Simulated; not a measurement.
Surface: monolayer graphene, 5x5 cell, one far atom fixed; cell 12.3 x 12.3 Å at 60°; in-plane lattice constant set by hand. The numbers are results of PBE-D3(BJ) (plane waves to 420 eV, PAW), not measurements. k mesh 3 x 3 x 1. The slab states were run without spin polarisation. Cell and mesh are as stated and are not converged limits. Energies are static: no zero-point or thermal part.

End point of the saddle search for this step: CH4 dissociates at its C-H bond, C on C and H on C (ending with C(24)-H(a1), C(25)-C(a0)). Atoms near the reaction:

```csv
atom,x (Å),y (Å),z (Å)
C(13),4.942,2.824,1.096
C(14),4.943,4.260,1.091
C(15),6.148,4.979,1.182
C(16),6.168,6.381,1.097
C(17),7.412,7.100,1.102
C(22),6.186,2.107,1.091
C(23),7.411,2.791,1.182
C(24),7.403,4.245,1.544
C(25),8.677,4.981,1.248
C(26),8.653,6.385,1.116
C(27),9.881,7.098,1.011
C(32),8.636,2.108,1.097
C(33),9.880,2.826,1.103
C(34),9.882,4.258,1.116
C(35),11.113,4.964,1.011
C(36),11.111,6.386,0.988
C(a0),9.336,5.368,4.072
H(a1),7.374,4.228,2.663
H(a2),9.375,4.308,4.305
H(a3),8.440,5.940,4.293
H(a4),10.246,5.887,3.787
```

### Question
Which four atoms move most along the unstable mode, and how sharp is the barrier?

### Answer
| atom | x | y | z (unit mode) |
|---|---|---|---|
| H(a1) | -0.45 | -0.26 | 0.05 |
| C(25) | 0.03 | 0.02 | 0.49 |
| C(a0) | 0.07 | 0.04 | -0.38 |
| H(a2) | 0.06 | 0.05 | -0.29 |
The curvature along the mode is -1.1 eV/Å^2 (the overall sign of the mode vector is arbitrary); the point lies 4.26 eV over the start. Here the C-H bond is already broken and the CH3 is nearly free, a radical, so the run without spin polarisation likely puts this point too high, and a spin-polarised saddle may differ.
